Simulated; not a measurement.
Amorphous Hf₁₆O₃₂, 48 atoms at 8.36 g/cm³, one PBE-relaxed geometry, zone centre. Methods: PBE, scalar-relativistic without spin-orbit coupling; r2SCAN, scalar-relativistic without spin-orbit coupling; HSE06, scalar-relativistic without spin-orbit coupling. Plane waves to 420 eV (r2SCAN 500 eV); exact exchange is cut at the cell's faces. At PBE the levels at the filled edge of the gap are localised (band-tail or defect states). All rungs ran without spin polarisation.

A CHGNet melt-quench gave the starting glass, which DFT then relaxed. O atoms were pushed apart under 1.9 Å during the dynamics, to hinder bonds among them. The hot cell started wider than the set density and was brought back towards it in steps. It is the lowest in DFT energy of 4 quenches. It is a model cell: composition and starting density were chosen by hand, and all elements were melted together. No dispersion term was used. Its density started from a set value of 8.36 and ended at 8.36 g/cm³. The simulated quench (nominally 240 K/ps over its main leg) is rapid and tends to freeze in more defects than a deposited or slowly cooled glass has. One small periodic cell is one sample of the glass; other quenches scatter about these values. The volume was held where the preparation left it, at a PBE pressure of -2.1 GPa (tension). Stress components on the final sampling reach 4.1 GPa.

The relaxation ran on one k-point at (1/4, 1/4, 1/4). At PBE the level gap is 3.90 eV on a 2×2×2 Γ-centred mesh, and the spacing at the zone centre alone 3.92 eV.

**Question.** What zone-centre spacing does r2SCAN give, roughly?

**Answer.** 4.36 eV (+0.44 eV against PBE).

**Question.** What zone-centre spacing does HSE06 give, roughly?

**Answer.** 5.43 eV (+1.51 eV against PBE).

The highest filled and the lowest empty state spread over these numbers of atoms (participation numbers): PBE: 4.1 and 17.9; r2SCAN: 4.0 and 16.9; HSE06: 4.1 and 17.5.
